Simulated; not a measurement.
# A computed series for SnSe: pressure series

Start from SnSe in the GeS type structure (space group Pnma, No. 62; a = 11.230 Å, b = 4.112 Å, c = 4.236 Å).

Cell and atoms are relaxed at each pressure.

Calculations: PBEsol-D3(BJ) (PAW; 420 eV plane waves; no spin-orbit coupling), earlier PAW set.

Computed cases, in order: pressure −1 GPa; 0 GPa (base); pressure 1.8 GPa; pressure 4.2 GPa; pressure 9 GPa; pressure 18 GPa; pressure 30 GPa; pressure 45 GPa; pressure 60 GPa.

Q: Between which two neighbouring cases does the band gap open or close?

A: Between 0 GPa (base) (0.21 eV) and pressure 1.8 GPa (zero). The whole series: pressure −1 GPa: 0.33 eV; 0 GPa (base): 0.21 eV; pressure 1.8 GPa: zero; pressure 4.2 GPa: zero; pressure 9 GPa: zero; pressure 18 GPa: zero; pressure 30 GPa: zero; pressure 45 GPa: zero; pressure 60 GPa: zero.

A case with no gap was solved on a k-mesh chosen for an insulator, which is coarse for it. From pressure 60 GPa on, the axis ratios lie over 15 % from the base's, so the cell there is far from its starting form. Load acts through the strain it causes; cell and atoms are relaxed under it. Stability against distortions was not tested. No other phases were tried under pressure. All final runs are without spin polarisation. Between 1.8 GPa and 4.2 GPa the structure goes over from Pnma to the more symmetric Cmcm form, as the atoms' offsets along c shrink to zero; all cells from 4.2 GPa on are Cmcm. The D3 term's C6 switches between coordination references near this geometry, which can add small steps to energies. The zero or small gap of SnSe can change with the level of theory.
